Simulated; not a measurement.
## NaI, response to strain

Consider NaI in the rock salt structure (space group Fm-3m, No. 225; a = 6.5281 Å). Axes: x, y, z lie along the cube axes.

Strains are applied to the cell and any free atomic positions relax; under biaxial strain the out-of-plane vector relaxes too.

The values are results of PBE, PAW, 420 eV (no SOC), not measurements.

| change | band gap | out-of-plane strain |
|---|---|---|
| base | 3.58 eV | – |
| biaxial strain −3.00 %, plane normal [001], relaxed out of plane | 3.67 eV | +1.75 % |
| biaxial strain −2.50 %, plane normal [001], relaxed out of plane | 3.65 eV | +1.45 % |
| biaxial strain −1.50 %, plane normal [001], relaxed out of plane | 3.62 eV | +0.86 % |
| biaxial strain −1.00 %, plane normal [001], relaxed out of plane | 3.60 eV | +0.57 % |
| biaxial strain −0.50 %, plane normal [001], relaxed out of plane | 3.59 eV | +0.26 % |
| biaxial strain +0.50 %, plane normal [001], relaxed out of plane | 3.56 eV | -0.25 % |
| biaxial strain +1.00 %, plane normal [001], relaxed out of plane | 3.53 eV | -0.50 % |
| biaxial strain +1.50 %, plane normal [001], relaxed out of plane | 3.51 eV | -0.75 % |
| biaxial strain +3.00 %, plane normal [001], relaxed out of plane | 3.45 eV | -1.50 % |

With I present, leaving out spin-orbit coupling can change the band edges. Whether these cells are dynamically stable was not tested.
